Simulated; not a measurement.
# BeI2 (Ibam, No. 72)

All values below come from PBE (plane waves, PAW).

Settings: plane-wave cutoff 500 eV, scalar-relativistic PAW data made under PBE.

Cell (relaxed at this level):

```xyz
6
Lattice="-3.4717 6.3186 3.0641 3.4717 -6.3186 3.0641 3.4717 6.3186 -3.0641" Properties=species:S:1:pos:R:3 pbc="T T T"
Be     0.0000     0.0000     1.5320
Be     0.0000     0.0000     4.5961
I      2.1399     7.6488     0.0000
I      1.3318    -1.3302     3.0641
I      2.1399     4.9884     3.0641
I      1.3318     1.3302     0.0000
```

For BeI2 (Ibam, No. 72), the volume per atom is 44.81 Å³/atom.

Note: the volume lies 31 % above that of the published cell; the cell has widely spaced layers and the level no dispersion term, so their spacing and the moduli can rest on weak binding.

Spin–orbit coupling is not included.

Static lattice: no zero-point or thermal effects.

The program is a quantum-chemistry and plane-wave code.
